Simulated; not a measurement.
```yaml
crystal:
  lattice:
    - [4.23942, 0.00000, 0.00000]
    - [-2.11971, 3.67144, 0.00000]
    - [0.00000, 0.00000, 27.65795]
  atoms:
    - { symbol: Mg, position: [0.00000, 0.00000, 0.00026] }
    - { symbol: Se, position: [0.00000, 0.00000, 0.09399] }
    - { symbol: Mg, position: [0.33333, 0.66667, 0.12466] }
    - { symbol: Se, position: [0.33333, 0.66667, 0.21858] }
    - { symbol: Mg, position: [0.66667, 0.33333, 0.24984] }
    - { symbol: Se, position: [0.66667, 0.33333, 0.34376] }
    - { symbol: Mg, position: [0.00000, 0.00000, 0.37500] }
    - { symbol: Se, position: [0.00000, 0.00000, 0.46892] }
    - { symbol: Mg, position: [0.33333, 0.66667, 0.50026] }
    - { symbol: Se, position: [0.33333, 0.66667, 0.59399] }
    - { symbol: Mg, position: [0.00000, 0.00000, 0.62466] }
    - { symbol: Se, position: [0.00000, 0.00000, 0.71858] }
    - { symbol: Mg, position: [0.66667, 0.33333, 0.74984] }
    - { symbol: Se, position: [0.66667, 0.33333, 0.84376] }
    - { symbol: Mg, position: [0.33333, 0.66667, 0.87500] }
    - { symbol: Se, position: [0.33333, 0.66667, 0.96892] }
```

All values below come from PBE (plane waves to 420 eV, PAW). Scalar-relativistic, without spin–orbit coupling; PBE gaps are too small against experiment. Its k-point mesh 9×9×2, Fermi–Dirac width 0.01 eV.

Q: This stack holds a planar fault. Which, and at what energy?

A: 2 × twin boundary in 3C of MgSe (in a parent form that need not be the stable one), layers hccchccc; about -10 mJ/m² each.
